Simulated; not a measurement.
We consider Ge₃N₄ (P6₃/m, No. 176; structure not from a measured cell), described by r²SCAN (PAW).

Settings: plane-wave cutoff 600 eV, 6×6×12 k mesh (along the axes of the cell as run), scalar-relativistic PAW data made under PBE.

Computed at the level's own relaxed cell.

```xyz
14
Lattice="8.0438 0.0000 0.0000 -4.0219 6.9661 0.0000 0.0000 0.0000 3.0799" Properties=species:S:1:pos:R:3 pbc="T T T"
Ge     5.7205     1.6365     2.3100
Ge    -1.6986     5.3296     0.7700
Ge     1.4430     5.7724     0.7700
Ge     2.5789     1.1938     2.3100
Ge     3.7663     4.1359     2.3100
Ge     0.2556     2.8303     0.7700
N      4.0219     2.3220     2.3100
N      0.0000     4.6441     0.7700
N      1.4744     6.7723     2.3100
N      2.5475     0.1938     0.7700
N      2.9160     4.6630     0.7700
N      1.1059     2.3031     2.3100
N     -2.5803     4.8568     2.3100
N      6.6022     2.1093     0.7700
```

**Question.** Give the elastic tensor (Voigt notation, GPa, ions relaxed, in the Cartesian axes of the cell as printed).

**Answer.** 
```
  319.8   164.3    97.2     0.0     0.0     0.0
  164.3   319.8    97.2     0.0     0.0     0.0
   97.2    97.2   436.1     0.0     0.0     0.0
    0.0     0.0     0.0    72.6     0.0     0.0
    0.0     0.0     0.0     0.0    72.6     0.0
    0.0     0.0     0.0     0.0     0.0    77.8
```

Note: the relaxation could not lower the start's symmetry, so the cell can be a saddle point above a distorted one.

The program is a first-principles code.
